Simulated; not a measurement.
Substrate model: Si(111) 1x1 surface, 6 top atoms, 3 bilayers, bottom bilayer H-capped and fixed, every top atom capped by H; cell 11.5 x 6.6 Å; two neighbouring H replaced by OH; about 7 Å thick over the host's atoms, 18 atoms held. Computed with PBE-D3(BJ) (plane waves to 420 eV, PAW). k mesh 1 x 2 x 1. Some slab states were started with spin and the others were run without it. Results hold for this slab, coverage and mesh. All energies are electronic energies at 0 K, without vibrations. Each state was relaxed from one prepared geometry.

End state of this step: TMG, bound to one O-H group, takes the H of a neighbouring group, which it binds too. Atoms near the product:

| atom | x (Å) | y (Å) | z (Å) |
|---|---|---|---|
| Si(1) | 1.976 | 3.387 | 9.582 |
| H(14) | -0.012 | 6.700 | 11.034 |
| H(45) | -1.927 | 3.326 | 11.046 |
| O(48) | 2.175 | 3.544 | 11.192 |
| H(49) | 0.511 | 4.591 | 12.734 |
| Ga(a0) | 3.485 | 9.886 | 12.486 |
| C(a1) | 0.093 | 5.114 | 13.601 |
| H(a2) | -0.982 | 5.268 | 13.452 |
| H(a3) | 0.252 | 4.519 | 14.508 |
| H(a4) | 0.587 | 6.087 | 13.710 |
| C(a5) | 4.215 | 11.452 | 13.418 |
| H(a6) | 4.593 | 12.214 | 12.727 |
| H(a7) | 3.435 | 11.921 | 14.029 |
| H(a8) | 5.025 | 11.134 | 14.089 |
| C(a9) | 3.239 | 8.118 | 13.284 |
| H(a10) | 4.191 | 7.680 | 13.602 |
| H(a11) | 2.614 | 8.251 | 14.180 |
| H(a12) | 2.730 | 7.426 | 12.607 |

**Question.** What energy does it take to move CH4 into the gas, one a cell, with the surface relaxed behind it, and what are its closest contacts before it leaves?

**Answer.** 0.17 eV. Its closest contacts to the rest of the cell: H(49)...O(48) 2.50 Å, H(a4)...H(a12) 2.76 Å, H(49)...H(14) 2.76 Å.

Here TMG is trimethylgallium.
